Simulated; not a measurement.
Consider interstitial Ga in zinc-blende GaAs, charge state +1. The step: a direct jump of one Ga atom; the atom moves 2.43 Å along (0.24, 0.24, 0.24) of the unit cell; the moving atom starts with neighbours 3 As at 2.90, 3 As at 2.92; 3 Ga at 2.67, Ga at 2.68 Å and ends with 3 As at 2.58, As at 2.65; 3 Ga at 2.94, 3 Ga at 2.98 Å. DFT values are from the program (plane-wave PAW, 420 eV unless said) in a cell of 64 host sites, spin-restricted, static, with no finite-size correction. The charge state is imposed; whether it is stable for some Fermi level was not computed. Sites that were not tried may lie lower. PBE nearly closes the gap of GaAs at Γ, which none of the k-points used here includes. At the saddle point the highest filled level lies 0.56 eV over the host's valence band edge (PBE, 2×2×2 mesh), so with Γ in the mesh it could spill electrons into the conduction band. The barriers at one k-point are not converged with the mesh. For the PBE band: the saddle point's order was not checked, and it lies on a symmetry element of the cell, where a band can be held.

```json
[
 {"Level": "CHGNet universal potential (has no charge state), its own band", "Forward barrier (eV)": "0.09", "Cost of the band or of the saddle's single point": "-"},
 {"Level": "PBE, one k-point at (0.250, 0.250, 0.250), band relaxed", "Forward barrier (eV)": "0.87", "Cost of the band or of the saddle's single point": "about 50 core-minutes (a rough figure)"},
 {"Level": "PBE, a 2×2×2 k-point mesh shifted by half a step, same geometries", "Forward barrier (eV)": "1.09", "Cost of the band or of the saddle's single point": "roughly 10 core-minutes"},
 {"Level": "r2SCAN at 500 eV, one k-point at (0.250, 0.250, 0.250), same geometries", "Forward barrier (eV)": "0.86", "Cost of the band or of the saddle's single point": "roughly 5 core-minutes"}
]
```

The program is a code for electronic structure.
